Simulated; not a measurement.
Worked example: self-consistent single point of Fe2Si (P3m1, 6 atoms in the cell) in the unnamed code.

Computed with PBEsol, default PAW files made with PBE (plane waves; the unnamed code).

The change in words: lattice scaled by 0.98; kpoints.mp_grid.grid: 7 7 5 → 13 13 9; scf.occupations.width: 0.1 eV → 0.05 eV. Reference geometry:
```
CELL_PARAMETERS angstrom
      3.91164     0.00000     0.00000
     -1.95582     3.38758     0.00000
      0.00000     0.00000     4.83189
ATOMIC_POSITIONS crystal
  Fe 0.33333 0.66667 0.68942
  Fe 0.66667 0.33333 0.32093
  Fe 0.00000 0.00000 0.50000
  Fe 0.00000 0.00000 0.00000
  Si 0.66667 0.33333 0.81882
  Si 0.33333 0.66667 0.18118
```
Moments meant for the start (each program seeds them in its own way; μB, in the order of the atoms Fe Fe Fe Fe Si Si): 4.0 4.0 4.0 4.0 0.0 0.0.

Reference input (self-consistent single point, DFT, PBEsol, plane waves, default PAW files made with PBE): basis.ecutwfc = 420 eV; kpoints.mp_grid.grid = 7 7 5; hamiltonian.xc = pbesol; hamiltonian.pseudopotentials = {kind: paw} (the program's default PAW files); magnetization.spin_polarized = true; scf.occupations.method = fermi_dirac; scf.occupations.width = 0.1 eV. This run's input differs from it in these lines:

Unnamed-code input:
```diff
@@ -2,5 +2,5 @@
   lattice:
-    - [3.911640, 0.000000, 0.000000]
-    - [-1.955820, 3.387579, 0.000000]
-    - [0.000000, 0.000000, 4.831892]
+    - [3.833407, 0.000000, 0.000000]
+    - [-1.916704, 3.319827, 0.000000]
+    - [0.000000, 0.000000, 4.735254]
   atoms:
@@ -15,3 +15,3 @@
 kpoints:
-  mp_grid: { grid: [7, 7, 5] }
+  mp_grid: { grid: [13, 13, 9] }
 hamiltonian:
@@ -22,3 +22,3 @@
 scf:
-  occupations: { method: fermi_dirac, width: 0.1 }
+  occupations: { method: fermi_dirac, width: 0.05 }
 output:
```

Output (repeated stretches shortened):

```
SCF iter   1: F=—  HF=-19044.948857 eV  |F-HF|=—  |Δ(HF+E_count)|=         —  Δρ=3.43e-1 (↑3.43e-1 ↓2.01e-1)  dr2=1.08e1  dr2_m=3.98e1  M=4.641 μB ∫|m|=5.112 μB  β_m=0.30  ethr=3.10e-3  ⟨swp⟩=6.6  Hψ=65617  notcnv=0  defer=69
Mixer restart at iter 1: flushing history
all-band conjugate gradients solve this SCF's bands
preconditioner: auto → Kerker (q_TF=auto, 2.810 Å⁻¹)
   [... lines left out ...]
SCF iter  15: F=—  HF=-19041.172957 eV  |F-HF|=—  |Δ(HF+E_count)|=   4.11e-8  Δρ=2.68e-6 (↑2.68e-6 ↓2.59e-6)  dr2=2.35e-9  dr2_m=2.17e-9  M=3.930 μB ∫|m|=4.259 μB  β_m=0.85  ethr=2.91e-10  ⟨swp⟩=2.1  Hψ=22107  notcnv=0  defer=1998
SCF iter  16: F=-19041.172957 eV  HF=-19041.172957 eV  |F-HF|=1.16e-8  |Δ(HF+E_count)|=   3.69e-9  Δρ=3.30e-6 (↑1.79e-6 ↓3.30e-6)  dr2=1.27e-8  dr2_m=7.44e-10  M=3.930 μB ∫|m|=4.259 μB  ethr=3.26e-12  ⟨swp⟩=6.9  Hψ=67730  notcnv=0
SCF 1 converged in 16 iterations: F = -19041.172957 eV  dr2 = 1.27e-8
Magnetization: 3.9299 μB (37.9649 up, 34.0351 down)
Absolute magnetization: 4.2597 μB (∫|ρ↑−ρ↓|, with the PAW one-centre terms)
Spin contamination: 0.0948 ħ² per cell (⟨S²⟩ above its minimum at these occupations)
Per-site moments (μB) at R_I (Å): [(0.6454130991266743, 0.9472961116534314), (0.7082553765149152, 0.9528884406521736), (2.449895157081555, 0.9766461375000001), (0.19203201793707889, 0.9766461375000001), (-0.020381094062457833, 0.9472961116534314), [...]
Free energy (F): -19041.172957 eV
Internal energy: -19041.147145 eV  (E = F + TS)
E sigma→0 (E₀):  -19041.160051 eV
Entropy (-TS):   -0.025811 eV (-4.302 meV/atom)
Fermi energy:    19.709640 eV
--- Forces (eV/Å), atoms counted from 1 ---
  atom   1  Fe    -0.00000000     0.00000000    -0.86926602
   [... lines left out ...]
  atom   6  Si     0.00000000    -0.00000000     0.17991174
--- Stress (GPa, compression-positive) ---
       10.691114      -0.000000       0.000000
       -0.000000      10.691114       0.000000
        0.000000       0.000000       8.711676
  P = ⅓ Tr σ = 10.0313 GPa (100.313 kbar)
  The stress holds the Pulay correction. Without it, at fixed plane waves, as pw.x and ABINIT print it: P = 9.9243 GPa
```

The run converged in 16 iterations. Against the reference run the free energy goes up by 14.1 meV/atom, the pressure goes from -5.84 to 10.03 GPa, the largest force goes from 0.674 to 0.869 eV/Å and the size of the net moment goes from 0.70 to 0.65 μB/atom. The rise in free energy is not the cost of compression alone: with the narrower smearing the entropy term -TS shrinks from -0.127 to -0.026 eV per cell, and the lower internal energy that comes with less smearing offsets this only in part. The energy extrapolated to zero smearing, which removes most of this effect, goes from -19041.194 to -19041.160 eV per cell.

The starting cell comes from a database of computed structures (which also holds hypothetical and non-ambient phases and stackings), without a prior relaxation at this level. Its lattice was rescaled by up to half a per cent. One atom was moved a little off its site on purpose. For this run, on top of that: lattice scaled by 0.98. The magnetic order is the one reached from the typed start; others were not searched systematically. With a pressure of about 10 GPa the cell is away from its equilibrium volume at this level. The unnamed code's pressure includes its estimate of the finite-basis (Pulay) stress.

Cost on one core of a shared machine: roughly 90 s.
